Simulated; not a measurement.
Worked example: self-consistent single point of SnTe (Fm-3m, 2 atoms in the cell) in the unnamed code.

Level of theory: PBEsol, PAW files made with PBE (plane waves; the unnamed code).

```yaml
crystal:
  lattice:
    - [0.00000, 3.12401, 3.12401]
    - [3.12401, 0.00000, 3.12401]
    - [3.12401, 3.12401, 0.00000]
  atoms:
    - { symbol: Sn, position: [0.00000, 0.00000, 0.00000] }
    - { symbol: Te, position: [0.50000, 0.50000, 0.50000] }
```

Reference input (self-consistent single point, DFT, PBE, plane waves, PAW files): basis.ecutwfc = 30.9 Ry; kpoints.mp_grid.grid = 6 6 6; hamiltonian.xc = pbe; hamiltonian.pseudopotentials = {kind: paw} (the program's default PAW files); scf.occupations.method = gaussian; scf.occupations.width = 0.01 Ry. This run's input differs from it in these lines:

Unnamed-code input:
```diff
@@ -13,3 +13,3 @@
 hamiltonian:
-  xc: pbe
+  xc: pbesol
   pseudopotentials: { paw: { folder: ./paw }, kind: paw }
```

Output, abridged:

```
SCF iter   1: F=—  HF=-12852.012197 eV  |F-HF|=—  |Δ(HF+E_count)|=         —  Δρ=1.06e-2  dr2=6.46e-2  ethr=3.10e-3  ⟨swp⟩=7.0  Hψ=1660  notcnv=0
all-band conjugate gradients solve this SCF's bands
preconditioner: auto → none
SCF iter   2: F=—  HF=-12852.007078 eV  |F-HF|=—  |Δ(HF+E_count)|=   5.12e-3  Δρ=5.28e-3  dr2=1.69e-2  ethr=2.15e-4  ⟨swp⟩=1.1  Hψ=435  notcnv=0
SCF iter   3: F=—  HF=-12852.007024 eV  |F-HF|=—  |Δ(HF+E_count)|=   5.41e-5  Δρ=3.02e-4  dr2=2.47e-5  ethr=5.64e-5  ⟨swp⟩=2.4  Hψ=430  notcnv=0
SCF iter   4: F=—  HF=-12852.007039 eV  |F-HF|=—  |Δ(HF+E_count)|=   1.51e-5  Δρ=6.42e-5  dr2=1.25e-6  ethr=8.22e-8  ⟨swp⟩=2.0  Hψ=547  notcnv=0
SCF iter   5: F=—  HF=-12852.007041 eV  |F-HF|=—  |Δ(HF+E_count)|=   1.24e-6  Δρ=2.19e-5  dr2=1.66e-7  ethr=4.16e-9  ⟨swp⟩=2.0  Hψ=545  notcnv=0
SCF iter   6: F=-12852.007041 eV  HF=-12852.007041 eV  |F-HF|=6.86e-10  |Δ(HF+E_count)|=   6.17e-8  Δρ=2.20e-6  dr2=1.90e-9  ethr=3.33e-10  ⟨swp⟩=7.1  Hψ=1542  notcnv=0
SCF 1 converged in 6 iterations: F = -12852.007041 eV  dr2 = 1.90e-9
Free energy (F): -12852.007041 eV
Internal energy: -12852.005497 eV  (E = F + TS)
E sigma→0 (E₀):  -12852.006269 eV
Entropy (-TS):   -0.001543 eV (-0.772 meV/atom)
Fermi energy:    9.981684 eV
--- Forces (eV/Å), atoms counted from 1 ---
  atom   1  Sn    -0.00000000     0.00000000     0.00000000
  atom   2  Te     0.00000000    -0.00000000    -0.00000000
--- Stress (GPa, compression-positive) ---
        0.951328       0.000000      -0.000000
       -0.000000       0.951328       0.000000
        0.000000      -0.000000       0.951328
  P = ⅓ Tr σ = 0.9513 GPa (9.513 kbar)
  The stress holds the Pulay correction. Without it, at fixed plane waves, as pw.x and ABINIT print it: P = 0.9315 GPa
```

The run converged in 6 iterations. Against the reference run the pressure goes from 3.67 to 0.95 GPa.

The starting cell comes from a database of computed structures (which also holds hypothetical and non-ambient phases and stackings), without a prior relaxation at this level. Its lattice was rescaled by a random factor within 2.5 % of one. The unnamed code's pressure includes its estimate of the finite-basis (Pulay) stress. A gap is left out here, as mesh or smearing make it unsure.
